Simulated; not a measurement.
SiH4 on the (111) surface of silicon (2x1 π-bonded chains, buckling started the other way; a constructed slab, bottom: one H on each of the 4 bottom Si atoms), one in a cell of 52 Å², energies for each. Energies are against SiH4(g), without zero-point or thermal terms; each row is named by its start (#2, #3: further inequivalent places of a kind).

Calculation: PBE with D3(BJ) dispersion (plane waves to 420 eV, PAW).

Model: slab of 41 atoms with the SiH4 counted, 12.2 Å thick at the start with caps and adatoms under the adsorbate (thin: gaps and levels are the slab's own), 3x3x1 mesh, Fermi-Dirac 0.01 eV, dipole correction, 20 atoms held, the rest relaxed; each run with such symmetry as its start has; no spin, no spin-orbit, no U.

A negative adsorption energy means that the adsorbate is more stable on the surface than in its reference. Starts that drift may end in the same place. Heights count from the host atoms within 0.3 Å of the top one.

| starting site | E_ads (eV) | height (Å) | nearest host atom (Å) | bonded to | change of the vacuum step (eV) | lateral drift (Å) |
|---|---|---|---|---|---|---|
| top Si | -0.19 | 3.49 | Si 3.55 | none within bonding distance | 0.06 | 0.0 |
| top Si #2 | -0.27 | 2.72 | Si 4.12 | none within bonding distance | -0.11 | 2.9 |
| over Si at depth 1.3 Å | -0.33 | 2.36 | Si 3.70 | none within bonding distance | -0.13 | 0.9 |
| over Si at depth 1.3 Å #2 | -0.33 | 2.37 | Si 3.72 | none within bonding distance | -0.13 | 1.4 |
